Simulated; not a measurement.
Start of a relaxation of fcc Pb (1 1 1) on 3C silicon carbide (1 1 1) (film strained to the substrate, started from cuts of the bulks and a machine-learned relaxation; slabs C24Si24 and Pb12, which can lie off the formulas), prepared with a machine-learned potential:

```
CELL_PARAMETERS angstrom
      6.19426     0.00000     0.01645
      3.09713     5.36438     0.01905
     -1.21687     1.39701    27.60519
ATOMIC_POSITIONS crystal
  C  0.07434 0.14462 0.03135
  C  0.45607 0.38159 0.03179
  C  0.87030 0.76527 0.04219
  C  0.65200 0.76323 0.03825
  C  0.68674 0.93390 0.12709
  C  0.21274 0.88793 0.12237
  C  0.71925 0.40180 0.12367
  C  0.19764 0.39858 0.12470
  C  0.39887 0.54457 0.21508
  C  0.89479 0.55127 0.21612
  C  0.39212 0.04794 0.21659
  C  0.90081 0.04839 0.21619
  C  0.08827 0.18974 0.30813
  C  0.58910 0.18843 0.30721
  C  0.09062 0.68820 0.30727
  C  0.58827 0.68807 0.30731
  C  0.78402 0.82913 0.39818
  C  0.28489 0.82875 0.39964
  C  0.78100 0.33030 0.39945
  C  0.28496 0.32853 0.39963
  C  0.47473 0.47323 0.49222
  C  0.97851 0.46685 0.48895
  C  0.48416 0.96844 0.49149
  C  0.97895 0.97591 0.48915
  Si 0.01022 0.74324 0.10593
  Si 0.54988 0.74368 0.10313
  Si 0.04618 0.21828 0.09717
  Si 0.51388 0.28038 0.09877
  Si 0.72731 0.38636 0.19225
  Si 0.22073 0.38577 0.19293
  Si 0.71856 0.89506 0.19455
  Si 0.22538 0.88341 0.19184
  Si 0.41356 0.02845 0.28494
  Si 0.91649 0.02860 0.28459
  Si 0.41593 0.52726 0.28372
  Si 0.91502 0.52891 0.28462
  Si 0.11212 0.66776 0.37587
  Si 0.60900 0.66837 0.37586
  Si 0.10852 0.16955 0.37675
  Si 0.60904 0.16980 0.37577
  Si 0.79840 0.31362 0.46800
  Si 0.30726 0.30727 0.46779
  Si 0.80710 0.81012 0.46555
  Si 0.30712 0.81183 0.46776
  Si 0.60459 0.89986 0.55711
  Si 0.99844 0.91973 0.55606
  Si 0.39340 0.50652 0.55725
  Si 0.99919 0.48783 0.55544
  Pb 0.39232 0.26582 0.65210
  Pb 0.05086 0.96324 0.66199
  Pb 0.70443 0.60989 0.65225
  Pb 0.42824 0.93245 0.76503
  Pb 0.08721 0.60103 0.76425
  Pb 0.75244 0.26778 0.76579
  Pb 0.43946 0.58064 0.86575
  Pb 0.11759 0.23975 0.86469
  Pb 0.78879 0.90702 0.86885
  Pb 0.38455 0.12630 0.98960
  Pb 0.13115 0.77092 0.99560
  Pb 0.73591 0.42353 0.98936
```

Computed with PBE (plane waves to 420 eV, PAW). No spin–orbit coupling; the runs are not spin-polarised. Its k-point mesh 5×5×1, Fermi–Dirac width 0.05 eV.

Held fixed: cell quantities a, b, gamma; free forces relaxed under 0.04 eV/Å.

### Question
What does it relax into, and how much energy is released?

### Answer
The energy falls by 1.080 eV, and the end has space group P1.

```
CELL_PARAMETERS angstrom
      6.19353    -0.00034    -0.09602
      3.09642     5.36405    -0.09145
     -1.71820     1.11766    27.67549
ATOMIC_POSITIONS crystal
  C  0.03090 0.12871 0.03207
  C  0.41677 0.36145 0.03331
  C  0.83476 0.73314 0.04363
  C  0.62091 0.73373 0.03975
  C  0.66219 0.91789 0.12782
  C  0.18135 0.88142 0.12384
  C  0.68590 0.39401 0.12387
  C  0.17013 0.39160 0.12451
  C  0.38337 0.54336 0.21571
  C  0.87941 0.55156 0.21647
  C  0.37680 0.04843 0.21739
  C  0.88404 0.04865 0.21691
  C  0.08534 0.20164 0.30881
  C  0.58699 0.19918 0.30785
  C  0.08873 0.69894 0.30781
  C  0.58603 0.69901 0.30777
  C  0.79337 0.85034 0.39802
  C  0.29383 0.85190 0.39965
  C  0.78946 0.35303 0.40035
  C  0.29424 0.35011 0.39991
  C  0.49143 0.50752 0.49282
  C  0.99872 0.50097 0.48965
  C  0.50781 0.99837 0.49141
  C  0.99762 0.00411 0.48913
  Si 0.98491 0.73196 0.10591
  Si 0.51122 0.73303 0.10309
  Si 0.00906 0.21300 0.09822
  Si 0.48740 0.25787 0.09948
  Si 0.70870 0.38396 0.19279
  Si 0.20244 0.38272 0.19322
  Si 0.69946 0.89371 0.19500
  Si 0.20688 0.88031 0.19336
  Si 0.40797 0.03729 0.28554
  Si 0.91174 0.03728 0.28526
  Si 0.41133 0.53499 0.28438
  Si 0.90986 0.53777 0.28497
  Si 0.11872 0.68725 0.37630
  Si 0.61559 0.68776 0.37612
  Si 0.11441 0.19003 0.37722
  Si 0.61599 0.18891 0.37626
  Si 0.81667 0.34265 0.46941
  Si 0.32424 0.33729 0.46856
  Si 0.82483 0.83837 0.46576
  Si 0.32330 0.84218 0.46825
  Si 0.62613 0.94531 0.55891
  Si 0.02217 0.95561 0.55769
  Si 0.42275 0.55864 0.55991
  Si 0.02223 0.54099 0.55744
  Pb 0.38857 0.22128 0.64147
  Pb 0.06689 0.92693 0.66591
  Pb 0.71346 0.55340 0.64609
  Pb 0.46721 0.88827 0.76191
  Pb 0.12490 0.56355 0.76407
  Pb 0.78473 0.22933 0.76471
  Pb 0.53305 0.52782 0.86621
  Pb 0.20172 0.18642 0.86468
  Pb 0.87816 0.85315 0.86662
  Pb 0.33768 0.10284 0.98514
  Pb 0.08258 0.75228 0.99052
  Pb 0.68637 0.40150 0.98410
```
